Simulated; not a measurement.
Step by step: formation energy of the neutral V_Mg + V_O in MgO (rock salt, Fm-3m)

Consider the formation energy of the neutral V_Mg + V_O in MgO (rock salt, Fm-3m). Reaction: 31 MgO (rock salt) → cell A.

A: a supercell of 64 sites of MgO (rock salt, Fm-3m) with one empty O site amid 5 Mg and one empty Mg site amid 5 O; the two are nearest neighbours, 2.1 Å apart; spin state with PBE: run without spin.

Setting: static, neutral cells (PAW) whose structures rest at the PBE level. The program runs with its default PAW set. Larger cells are relaxed from a start prepared with the learned potential CHGNet, on a coarser mesh till forces fall under 0.03 eV/Å, which some starts already meet. A dispersion term (D3(BJ), or D4 for r2SCAN) was computed beside these levels and is taken off wherever the name lacks it. Mesh and cell size may move defect energies by 0.1 eV or more. Cell A has symmetry P4mm within 0.02 Å and got no random move, so less symmetric positions, which may lie lower, weren't tried.

Total energies of the cells in eV, at zero smearing width. They compare only within one column; the weights balance every element.

| cell | atoms | weight | PBE |
|---|---|---|---|
| A: MgO:V_Mg + V_O | 62 | +1 | -77314.59810 |
| MgO (rock salt) | 64 | −31/32 | -79812.44770 |

PBE: (-77314.59810) − 31/32 × (-79812.44770) = 3.711 eV.
